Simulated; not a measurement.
**Si (diamond structure), cut as sphere centred on a bond, 44 Si atoms under an ending of 42 H atoms, 1.20 nm across**

These are PBE (plane waves to 420 eV, PAW) values and carry that method's errors.

k-points: zone centre alone; occupations: Fermi-Dirac, 0.020 eV; spin polarisation not allowed. Spin-orbit coupling is left out.

 The relaxation kept the symmetry of its start, so a lower minimum of less symmetry isn't excluded.

Levels round the gap, from the highest filled one. The participation number counts the atoms that a level spreads over, the last column its weight on the outer atoms and the ending.

| level | E (eV) | participation number | weight |
|---|---|---|---|
| filled, level 102 | ? | 64 | 0.84 |
| filled, level 103 | -0.40 | 64 | 0.84 |
| filled, level 104 | -0.35 | 40 | 0.88 |
| filled, level 105 | -0.25 | 39 | 0.62 |
| filled, level 106 | -0.25 | 39 | 0.62 |
| filled, level 107 | -0.21 | 58 | 0.88 |
| filled, level 108 | -0.21 | 58 | 0.88 |
| filled, level 109 | 0.00 | 40 | 0.70 |
| empty, level 110 | ? | 44 | 0.70 |
| empty, level 111 | 3.19 | 53 | 0.73 |
| empty, level 112 | 3.19 | 53 | 0.73 |
| empty, level 113 | 3.21 | 49 | 0.69 |
| empty, level 114 | 3.29 | 53 | 0.72 |
| empty, level 115 | 3.29 | 53 | 0.72 |
| empty, level 116 | 3.70 | 62 | 0.84 |
| empty, level 117 | ? | 60 | 0.82 |

Problem. What belongs in the gaps?

Solution. 
- empty, level 110, E (eV): 3.14
- empty, level 117, E (eV): 3.76
- filled, level 102, E (eV): -0.40
